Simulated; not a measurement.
Start from MgSe in the rock salt structure (space group Fm-3m, No. 225; a = 5.508 Å). Axes: x, y, z lie along the cube axes.

Calculations: unnamed code, PBE, PAW, cutoff 420 eV, without spin-orbit coupling.

Base values:

The band gap is 1.77 eV and the pressure is 0.01 GPa.

The change: compressive biaxial strain of 1.50 % in the plane normal to [001], as in epitaxy on a mismatched substrate; the out-of-plane cell vector and the atoms relax.

Question: How does this affect the band gap, pressure and hole mass?

Answer: The band gap falls by 0.07 eV (1.77 eV → 1.70 eV); the pressure (mean of the normal stresses, compression positive) rises by 1.407 GPa (0.01 GPa → 1.41 GPa); the hole mass comes out as 0.16 mₑ out of plane, 0.82 mₑ in plane (at Γ).

Masses are band curvatures over ±0.01 Å⁻¹ around the edge. Gaps are read on the SCF mesh and a high-symmetry path. Stability against distortions was not tested.
